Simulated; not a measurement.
For L1₂ (Cu3Au-type) Pt3Co, LDA (plane waves, PAW) gives:

| Property | Value |
|---|---|
| lattice constant a | 3.801 Å |
| bulk modulus | 288 GPa |
| magnetic moment on the Co site | 1.80 μB |

Q: What does r²SCAN0 (PAW) give for the same quantities?

A: 
- lattice constant a: 3.878 Å (rises by 2.0 %)
- bulk modulus: roughly 230 GPa from a fit of the pressure, 242 GPa from a noisier fit of the energy (lower than LDA's either way)
- magnetic moment on the Co site: 2.56 μB (rises by 0.76 μB)

Changes are worked out from the printed values.

Unless a cell is named, each level is at its own relaxed cell (LDA 13.73, r²SCAN0 14.58 Å³/atom).

Levels without +SOC leave out spin–orbit coupling, which shifts energies and cells of such heavy elements.

Spin-polarised runs: LDA (parallel moments), r²SCAN0 (parallel moments).

The program's density-functional and Hartree–Fock values are scalar-relativistic unless marked +SOC, with PAW data made under PBE.
